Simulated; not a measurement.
AlAs (R3m), PBE with spin-orbit coupling, rigid bands: Condition of this run: biaxial stress in (111) of -4.8 GPa (compression positive) (the target of the relaxation). band gap 1.20 eV, N_c = 2.17e19 cm⁻³ and N_v = 7.42e18 cm⁻³ at 300 K, direction-averaged conductivity masses of 0.339 mₑ (electrons) and 0.325 mₑ (holes, which are much lighter along [111] than in the (111) plane). Take k_BT = 0.02585 eV.

Task: Find the intrinsic carrier density and the intrinsic Fermi level.

Result: n_i = √(N_c N_v) exp(−E_g/2k_BT) = 1.27e19 × exp(−23.21) = 1.1e9 cm⁻³. The level lies (k_BT/2) ln(N_v/N_c) = -14 meV from mid-gap (positive towards the conduction band). Each 0.1 eV added to the gap lowers n_i by a factor of 6.9.

Task: What built-in voltage has an abrupt junction with N_A = 1e17 and N_D = 1e18 cm⁻³, all dopants ionised?

Result: V_bi = E_g/e − (k_BT/e) ln(N_c N_v/(N_A N_D)) = 1.20 − 0.02585 × 7.38 = 1.01 V. It follows the computed gap one for one.

Rigid bands with the computed gap and Boltzmann statistics; masses take one relaxation time for all states. Geometry: cell and atoms relaxed with PBEsol.
